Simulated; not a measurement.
Al on the 1x1 (100) surface of rock-salt TiC (cut with top plane C + Ti), one in a 2x2 cell, energies for each (37.6 Å²). Energies are against an atom of fcc Al, without zero-point or thermal terms; each row is named by its start.

Host crystal: rock-salt TiC, a metal or without a clear band gap (PBE).

Method: PBE (plane waves to 420 eV, PAW).

Slab: 33 atoms, 6.6 Å thick at the start under the adsorbate (thin: gaps and levels are the slab's own); k 5x5x1, smearing 0.1 eV, dipole-corrected; 16 atoms held, the rest relaxed; each run with such symmetry as its start has; no spin, no spin-orbit, no U, no dispersion correction.

A negative adsorption energy means that the adsorbate is more stable on the surface than in its reference. Starts that drift may end in the same place. Heights count from the host atoms within 0.3 Å of the top one.

```tsv
starting site	E_ads (eV)	height (Å)	nearest host atom (Å)	bonded to	Δ work function (eV)	lateral drift (Å)
top C	0.82	2.15	C 2.01	C + 4 Ti	0.16	0.0
top Ti	1.86	2.42	Ti 2.59	Ti	-1.16	0.0
hollow C-C-Ti-Ti	1.25	2.09	C 2.44	2 Ti	0.01	0.0
bridge C-Ti (span 2.2 Å)	0.82	2.15	C 2.01	C + 4 Ti	0.16	1.1
```
